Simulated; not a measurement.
**Step by step: energy of configuration A over configuration B**

Consider the energy of configuration A over configuration B. The value is E(A) − E(B).

A: a supercell of 64 sites of C (diamond, Fd-3m) with H off the lattice sites (2 C at 1.13 Å); an odd number of electrons; spin state with PBE: parallel moments, net moment 1.0 μB a cell.

B: a supercell of 64 sites of C (diamond, Fd-3m) with H off the lattice sites (10 C at 1.55–1.81 Å); an odd number of electrons; spin state with PBE: net moment 1.0 μB a cell.

Method: PAW, neutral cells at 0 K with nuclei at rest, on structures from PBE. The program runs with its PAW set soft_1. Other levels take these structures. The lattices are those relaxed with PBE, so at other levels the solids can be strained, which adds to the spread. Larger cells are relaxed from a start prepared with the learned potential CHGNet, on a coarser mesh till forces fall under 0.03 eV/Å, which some starts already meet. A dispersion term (D3(BJ), or D4 for r2SCAN) was computed beside these levels and is taken off wherever the name lacks it. Spin states are those reached from the starting moments, not proven ground states. Cell A has symmetry R-3m and got no random move, so less symmetric positions, which may lie lower, weren't tried. Cell B has symmetry P-43m and got no random move, so less symmetric positions, which may lie lower, weren't tried.

Total energies of the cells in eV, at zero smearing width. They compare only within one column; the weights balance every element.

| cell | atoms | weight | r2SCAN | PBE+D3(BJ) |
|---|---|---|---|---|
| A: C:H_i | 65 | +1 | -16110.41555 | -16074.96280 |
| B: C:H_i | 65 | −1 | -16108.97612 | -16073.76773 |

r2SCAN: (-16110.41555) − (-16108.97612) = -1.439 eV.

PBE+D3(BJ): (-16074.96280) − (-16073.76773) = -1.195 eV.

What follows from the r2SCAN value: With equal degeneracies and no entropy terms, the ratio of A to B in equilibrium is exp(−ΔE/k_BT) with ΔE = -1.439 eV: 1.5×10^24 at 300 K and 1.8×10^7 at 1000 K.
